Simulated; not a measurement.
Consider a 32-atom cell of (Si,Ge,Sn) started in the diamond structure, site fractions Si 0.562, Ge 0.188, Sn 0.250, short-range order -0.01 among the nearest mixed sites of the first mixed sublattice (0 is random, a negative value favours unlike neighbours), space group P1 at the end. Its start:

```
CELL_PARAMETERS angstrom
     -5.80107     5.80830     5.80020
      5.80348    -5.80574     5.80004
      5.79425     5.79892    -5.79764
ATOMIC_POSITIONS crystal
  Sn 0.00327 0.27426 0.77728
  Si 0.01720 0.51919 0.48911
  Ge 0.99574 0.75059 0.27671
  Si 0.27523 0.00248 0.75661
  Si 0.98028 0.00182 0.99554
  Sn 0.26817 0.24072 0.51602
  Si 0.25156 0.52477 0.25601
  Si 0.50310 0.75034 0.74347
  Ge 0.27195 0.75181 0.99664
  Si 0.49792 0.98837 0.50383
  Si 0.49607 0.22853 0.22086
  Sn 0.73213 0.48428 0.74645
  Ge 0.50278 0.49904 0.00909
  Si 0.72412 0.75039 0.47836
  Si 0.72724 0.97732 0.22690
  Si 0.75032 0.25278 0.00802
  Si 0.27691 0.52419 0.02874
  Ge 0.26008 0.75040 0.74339
  Si 0.25943 0.97751 0.50850
  Si 0.50729 0.24721 0.99429
  Sn 0.25415 0.26153 0.23791
  Si 0.49713 0.52195 0.77265
  Si 0.49469 0.74943 0.50010
  Ge 0.73636 0.99794 0.99325
  Ge 0.50614 0.00376 0.26068
  Si 0.72304 0.22439 0.75385
  Sn 0.74672 0.49935 0.47523
  Sn 0.01873 0.76669 0.02453
  Si 0.74077 0.75206 0.24868
  Sn 0.00221 0.98145 0.73699
  Sn 0.97928 0.24669 0.47923
  Si 0.00001 0.49878 0.24109
```

The mixing enthalpy is taken against the end members in the diamond type, relaxed in the same cell and mesh.

All values below come from PBE (plane waves to 420 eV, PAW). Scalar-relativistic, without spin–orbit coupling. Its k-point mesh 3×3×3, Fermi–Dirac width 0.01 eV.

```csv
end member,weight,volume per atom (Å³),PBE gap (eV)
Si,0.562,20.46,0.61
Ge,0.188,23.89,0.00
Sn,0.250,36.76,0.00
```

Task: Predict the alloy's volume, bond lengths, mixing enthalpy and gap.

Result: The volume per atom is 24.43 Å³. The Si–Sn bonds (within 1.22 times the sum of covalent radii) comes out as 2.594 Å on average, from 2.567 to 2.645 (18) and the Si–Si bonds (within 1.22 times the sum of covalent radii) is 2.398 Å on average, from 2.362 to 2.482 (18). The Ge–Si bonds (within 1.22 times the sum of covalent radii) is 2.467 Å on average, from 2.416 to 2.557 (18) and the Sn–Sn bonds (within 1.22 times the sum of covalent radii) is 2.783 Å on average, from 2.760 to 2.822 (6). The mixing enthalpy per site of the mixed sublattice is 102 meV and the departure of the mean lattice parameter from Vegard's line is -0.3 %. The PBE gap over the mesh and listed points off it is 0.06 eV.
